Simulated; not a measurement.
Take LiH in the rock salt structure (space group Fm-3m, No. 225; a = 4.0071 Å) as the base. Axes: x, y, z lie along the cube axes.

Calculations: PBE (PAW; 420 eV plane waves; no spin-orbit coupling).

Free-standing slabs (2 atom(s) a layer) normal to the z axis with 15 Å of vacuum; in-plane cell held at bulk.

One change was made to it. Results:

The shortest interatomic distance drops by 0.053 Å to 1.951 Å; the band gap falls by 0.637 eV to 2.35 eV; the smallest direct gap falls by 0.03 eV to 2.95 eV; the gap character is indirect, M → Γ.

### Question
What was done to the base?
A. 1 layer
B. 5 layers
C. 3 layers
D. 6 layers
E. 4 layers

### Answer
E, 4 layers. For comparison, the smallest direct gap in the other runs: 1 layer gives 4.78 eV; 3 layers gives 3.13 eV; 5 layers gives 2.81 eV; 6 layers gives 2.73 eV.

Stability against distortions was not tested. Labels are those of the standard path for the cell's own space group.
